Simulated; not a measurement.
Functionals compared on H on the 1x1 (111) surface of ScAl3 (cut with top plane 3 Al + Sc), one in a 1x1 cell, started at the site 'bridge Al-Al (span 2.9 Å)', in the program (plane waves, PAW). The structure was relaxed with PBE; the other rows are single points on it, each with its references at the same level. Cutoff 420 eV (500 eV for r2SCAN).

Host crystal: ScAl3, a metal or without a clear band gap (PBE).

Model: 17-atom slab, 7.4 Å thick at the start under the adsorbate (thin: gaps and levels are the slab's own), 6x6x1 mesh, Fermi-Dirac 0.1 eV, dipole correction, 8 atoms held, the rest relaxed; start symmetry kept, larger cells not searched; no spin, no spin-orbit, no U, no dispersion correction. At the end H has moved off the bridge into a threefold hollow, bonded to two Al (1.90 Å) and one Sc (2.04 Å). In PBE it is, or lies within 0.03 eV of, the lowest of the starts that converged. These notes are the PBE run's. Adsorption energies are against ½ H2(g). A negative adsorption energy means that the adsorbate is more stable on the surface than in its reference.

```
functional  adsorption energy (eV)  work function of the top face (eV)  change of the work function (eV)          rough cost of the single point
----------  ----------------------  ----------------------------------  --------------------------------  --------------------------------------
PBE                          -0.36                                4.09                             -0.15                                       –
RPBE                         -0.24                                4.00                             -0.16  about 50 core-seconds (a rough figure)
r2SCAN                       -0.42                                4.14                             -0.18           very roughly 110 core-seconds
```

The program is a first-principles code.
